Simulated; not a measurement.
Surface: beta-cristobalite SiO2(100) with geminal silanols, 2x2 cell, lowest Si atoms H-capped and held; cell 10.3 x 10.3 Å; in-plane lattice constant set by hand; about 5 Å thick over the host's atoms, 20 atoms held. Level of theory: PBE-D3(BJ) (plane waves to 420 eV, PAW). k mesh 1 x 1 x 1. The slab states were run without spin polarisation. No Hubbard U. Results hold for this slab, coverage and mesh. Energies are static: no zero-point or thermal part. Each state was relaxed from one prepared geometry.

One MoF6 a cell is brought to beta-cristobalite SiO2(100) with geminal silanols. Relaxed result near the molecule:

```csv
atom,x (Å),y (Å),z (Å)
O(36),1.527,10.317,6.553
H(37),1.490,9.536,7.128
O(44),4.115,11.031,6.812
H(45),3.171,10.824,6.607
O(46),6.671,10.323,6.589
H(47),6.554,9.596,7.222
O(50),4.044,5.911,6.748
H(51),3.112,5.631,6.576
Mo(a0),3.981,8.196,9.689
F(a1),2.678,8.237,8.373
F(a2),5.284,8.176,10.993
F(a3),5.304,8.273,8.393
F(a4),2.664,8.141,10.979
F(a5),4.002,6.358,9.663
F(a6),3.953,10.033,9.778
```

**Question.** What is the adsorption energy against the free MoF6 and the slab before, and how much of it is dispersion?

**Answer.** -0.35 eV (negative: bound); the D3 term gives -0.26 eV of it. Its closest contacts to the rest of the cell: F(a1)...H(37) 2.16 Å, F(a3)...H(47) 2.16 Å, F(a5)...O(50) 2.95 Å.

The cristobalite slab is an idealised model of a hydroxylated silica surface, not a relaxed bulk phase.
